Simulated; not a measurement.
**Several settings converged on Fe2Si (P3m1, 6 atoms in the cell)**

```
Fe2Si
1.0
    3.91164     0.00000     0.00000
   -1.95582     3.38758     0.00000
    0.00000     0.00000     4.83189
Fe Si
4 2
Direct
  0.33333   0.66667   0.68942
  0.66667   0.33333   0.32093
  0.00000   0.00000   0.50000
  0.00000   0.00000   0.00000
  0.66667   0.33333   0.81882
  0.33333   0.66667   0.18118
```
Moments meant for the start (each program seeds them in its own way; μB, in the order of the atoms Fe Fe Fe Fe Si Si): 4.0 4.0 4.0 4.0 0.0 0.0.

Base method: PBEsol, default PAW files made with PBE (plane waves).

Base settings: basis.ecutwfc = 30.9 Ry; kpoints.mp_grid.grid = 5 5 3; hamiltonian.xc = pbesol; hamiltonian.pseudopotentials = {kind: paw} (the program's default PAW files); magnetization.spin_polarized = true; scf.occupations.method = fermi_dirac; scf.occupations.width = 0.0073 Ry.

The count of work is k-points × plane waves × bands × iterations; it is no time. Core times come from one kind of shared machine, to one figure; runs under 30 s give none.

**The cutoff for other potential files**

Level: DFT, PBEsol, plane waves, harder PAW files (source: dft) made with PBE.

In this ladder: hamiltonian.pseudopotentials = {kind: paw, source: dft}.

The second cell is the first with its lattice scaled by 0.98.

The mesh stays at the base's, so the ladder's end is converged at best in this setting alone.

The first pressure column holds the program's estimate of the finite-basis (Pulay) stress, which hides part of the cutoff error; the other is without it.

Only quantities that move along the ladder and can be compared are tabulated.

| basis.ecutwfc | free energy less the last step's (meV/atom) | energy of the compressed cell less the first (meV/atom) | pressure (GPa) | pressure without the Pulay estimate (GPa) | largest difference of a force vector from the last step's (eV/Å) | count of work / last |
|---|---|---|---|---|---|---|
| 27.9 Ry | 4066.44 | -74.12 | -17.04 | -264.61 | 0.711 | 0.093 |
| 34.2 Ry | 998.80 | 5.81 | -6.78 | -85.71 | 0.082 | 0.13 |
| 43.4 Ry | 105.86 | 6.91 | -6.03 | -18.20 | 0.034 | 0.20 |
| 52.6 Ry | 7.55 | 6.91 | -5.84 | -7.12 | 0.004 | 0.26 |
| 62.1 Ry | 0.28 | 6.97 | -5.80 | -5.86 | 0.000 | 0.33 |
| 74.6 Ry | 0.05 | 6.98 | -5.80 | -5.80 | 0.000 | 0.47 |
| 93 Ry | 0.02 | 6.98 | -5.80 | -5.80 | 0.000 | 0.65 |
| 124.2 Ry | 0.00 | 6.97 | -5.80 | -5.80 | 0.000 | 1.0 |

Coarsest basis.ecutwfc that holds the energy of the compressed cell less the first within 0.5 meV/atom of the last step, with all finer ones: 43.4 Ry, at 0.20 of the last step's count of work; the step before is off by 1.2 meV/atom.

Coarsest basis.ecutwfc that holds the pressure without the Pulay estimate within 1 GPa of the last step, with all finer ones: 62.1 Ry, at 0.33 of the last step's count of work; the step before is off by 1.3 GPa.

Coarsest basis.ecutwfc that holds the forces within 0.01 eV/Å of the last step, with all finer ones: 52.6 Ry, at 0.26 of the last step's count of work; the step before is off by 0.034 eV/Å.

The energy difference between the two cells stays within 1 meV/atom of the last step's from 43.4 Ry on, the total only from 62.1 Ry on: much of the error is common to both cells and cancels.

At the lowest cutoff the pressure without the Pulay estimate lies 259 GPa under the last step's, the usual sign of Pulay stress in an incomplete plane-wave basis.

**The density cutoff**

The mesh stays at the base's, so the ladder's end is converged at best in this setting alone.

Only quantities that move along the ladder and can be compared are tabulated.

| basis.ecutrho_ratio | pressure (GPa) |
|---|---|
| 2 | -5.69 |
| 3 | -5.80 |
| 4 | -5.80 |
| 5 | -5.80 |
| 6 | -5.80 |
| 8 | -5.80 |
| 10 | -5.80 |
| 12 | -5.80 |
| 16 | -5.80 |

Coarsest basis.ecutrho_ratio that holds the pressure within 0.05 GPa of the last step, with all finer ones: 3; the step before is off by 0.11 GPa.

**The relaxed cell against the cutoff**

On Fe2Si (P-3m1, 6 atoms in the cell): atoms on their sites.

In this ladder: relax = cell and atoms.

The mesh stays at the base's, so the ladder's end is converged at best in this setting alone.

Only quantities that move along the ladder and can be compared are tabulated.

```csv
basis.ecutwfc,relaxed volume (Å³/atom),relaxation steps,core time / last (rough)
21.7 Ry,10.526,17,0.9
26.1 Ry,10.428,8,0.6
30.9 Ry,10.407,5,–
37.1 Ry,10.406,5,0.6
46.3 Ry,10.406,5,0.7
61.7 Ry,10.406,5,1
```

Coarsest basis.ecutwfc that holds the relaxed volume within 0.01 Å³/atom of the last step, with all finer ones: 30.9 Ry; the step before is off by 0.022 Å³/atom.

At the lowest cutoff the cell relaxes to a volume 1.2 % larger than at the highest. The program relaxes on a stress corrected for the finite basis.

On the base run: the starting cell comes from a database of computed structures (which also holds hypothetical and non-ambient phases and stackings), without a prior relaxation at this level. Its lattice was rescaled by up to half a per cent. One atom was moved a little off its site on purpose. The magnetic order is the one reached from the typed start; others were not searched systematically. Without a gap this mesh is coarse (it stands for a supercell whose shortest vector is 14 Å).

Left out of this page: 1 run of the series failed or unconverged; 1 run of the series stopped by limits of time or memory.

Keys are those of the program.
